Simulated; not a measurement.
Consider CsPbBr₃ in the cubic perovskite structure (space group Pm-3m, No. 221; a = 5.872 Å).

Modification: a hydrostatic pressure of 1.8 GPa.

Levels (PAW): PBEsol (420 eV, scalar-relativistic without spin-orbit coupling); r2SCAN (500 eV, no SOC); HSE06 (420 eV, without spin-orbit coupling).

At the geometry relaxed with PBEsol, these levels gave the following band gaps, in shuffled order: (a) 1.11 eV, (b) 1.74 eV, (c) 1.55 eV.

Task: Match each gap to its level.

Result: (a) PBEsol; (b) HSE06; (c) r2SCAN.

Single points use the geometry relaxed with PBEsol. HSE06 gaps are upper bounds (no full band path). With Pb present, leaving out spin-orbit coupling can change the band edges. Load acts through the strain it causes; cell and atoms are relaxed under it. No phonon test of stability was made. Many cubic perovskites are stable only at high temperature; tilts and polar distortions were not tested. This is not the structure that CsPbBr3 has at room temperature and ambient pressure.
